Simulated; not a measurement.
Consider a 32-atom cell of (Al,B)As started in the zinc blende structure, site fractions Al 0.938, B 0.062, short-range order -0.07 among the nearest mixed sites of the first mixed sublattice (0 is random, a negative value favours unlike neighbours), space group I-43m at the end, an ordered arrangement that its symmetry holds. Its start:

```
CELL_PARAMETERS angstrom
     -5.67595     5.67595     5.67595
      5.67595    -5.67595     5.67595
      5.67595     5.67595    -5.67595
ATOMIC_POSITIONS crystal
  Al 0.00000 0.25000 0.75000
  Al 0.00736 0.50480 0.50480
  Al 0.00000 0.75000 0.25000
  Al 0.25256 0.99520 0.75000
  Al 0.99264 0.99744 0.99744
  Al 0.25480 0.25736 0.50480
  Al 0.25480 0.50480 0.25736
  B  0.50000 0.75000 0.75000
  Al 0.25256 0.75000 0.99520
  Al 0.50000 0.99520 0.50256
  Al 0.50000 0.25000 0.25000
  Al 0.74520 0.50256 0.75000
  Al 0.50000 0.50256 0.99520
  Al 0.74520 0.75000 0.50256
  Al 0.74744 0.99744 0.24264
  Al 0.74744 0.24264 0.99744
  As 0.25152 0.50152 0.00269
  As 0.28081 0.75000 0.75000
  As 0.25152 0.00269 0.50152
  As 0.50000 0.25117 0.99848
  As 0.24731 0.24883 0.24883
  As 0.50000 0.53081 0.75000
  As 0.50000 0.75000 0.53081
  As 0.71919 0.96919 0.96919
  As 0.50000 0.99848 0.25117
  As 0.74848 0.25117 0.75000
  As 0.75269 0.50152 0.50152
  As 0.00117 0.75000 0.99848
  As 0.74848 0.75000 0.25117
  As 0.00117 0.99848 0.75000
  As 0.99883 0.24883 0.49731
  As 0.99883 0.49731 0.24883
```

The mixing enthalpy is taken against the end members in the zinc blende type, relaxed in the same cell and mesh.

All values below come from PBE (plane waves to 420 eV, PAW). Spin–orbit coupling is left out; PBE gaps are too small against experiment. Its k-point mesh 3×3×3, Fermi–Dirac width 0.01 eV.

```tsv
end member	weight	volume per atom (Å³)	PBE gap (eV)
AlAs	0.938	23.52	1.51
AsB	0.062	13.91	1.22
```

Question: Predict the alloy's volume, bond lengths, mixing enthalpy and gap.

Answer: 
* **volume per atom**: 22.80 Å³
* **Al–As bonds (within 1.22 times the sum of covalent radii)**: 2.478 Å on average, from 2.457 to 2.506 (60)
* **As–B bonds (within 1.22 times the sum of covalent radii)**: 2.168 Å on average, from 2.168 to 2.168 (4)
* **mixing enthalpy per site of the mixed sublattice**: 62 meV
* **departure of the mean lattice parameter from Vegard's line**: under 0.15 %, inside the noise of the relaxations
* **PBE gap over the mesh and listed points off it**: 1.41 eV
